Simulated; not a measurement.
# Pressure series in InP

Consider InP in the wurtzite structure (space group P6_3mc, No. 186; a = 4.149 Å, c = 6.810 Å; a model cell, its experimental status unchecked).

Cell and atoms are relaxed at each pressure.

All numbers come from PBEsol (PAW; 420 eV plane waves; no spin-orbit coupling).

```
variant            band gap  width of the top valence band  volume per atom
-----------------  --------  -----------------------------  ---------------
base                0.64 eV                        2.41 eV         25.38 Å³
pressure −2 GPa     0.46 eV                        2.29 eV         26.21 Å³
pressure −1 GPa     0.55 eV                        2.35 eV         25.78 Å³
pressure 0.9 GPa    0.71 eV                        2.46 eV         25.05 Å³
pressure 2.1 GPa        ___                        2.52 eV         24.64 Å³
pressure 4.5 GPa    0.95 eV                            ___         23.92 Å³
pressure 9 GPa      1.20 eV                        2.82 eV         22.82 Å³
pressure 15 GPa         ___                        3.05 eV         21.68 Å³
pressure 22.5 GPa   1.42 eV                            ___         20.56 Å³
pressure 30 GPa     1.35 eV                        3.52 eV         19.67 Å³
```

Task: What belongs in the blanks?

Result: 
- pressure 2.1 GPa, band gap: 0.79 eV
- pressure 4.5 GPa, width of the top valence band: 2.63 eV
- pressure 15 GPa, band gap: 1.45 eV
- pressure 22.5 GPa, width of the top valence band: 3.28 eV

Load acts through the strain it causes; cell and atoms are relaxed under it. No phonon test of stability was made. Competing high-pressure phases were not computed. This is not the structure that InP has at room temperature and ambient pressure.
